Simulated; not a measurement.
The parent structure is CdTe in the zinc blende structure (space group F-43m, No. 216; a = 6.619 Å). Axes: x, y, z lie along the cube axes.

All numbers come from PBE, no SOC, earlier PAW set.

Modification: tensor shear ε_xy = −2.40 % (engineering shear γ = -0.0480), atoms relaxed at fixed cell.

Problem. Predict the stress tensor and what it implies for the stiffness.

Solution. Stress of the strained cell less that of the base (GPa, compression positive):
```
   0.01    0.89    0.00
   0.89    0.01    0.00
   0.00    0.00   -0.01
```

Then −Δσ/γ with γ = 2ε = -0.0480 gives secant stiffness values (nonlinear terms included at this strain): C66 ≈ 19 GPa.

As a check, the harmonic strain energy −½ V₀ Δσ:ε is 4.8 meV/atom; the computed energy rise is 4.9 meV/atom.

Stability against distortions was not tested.
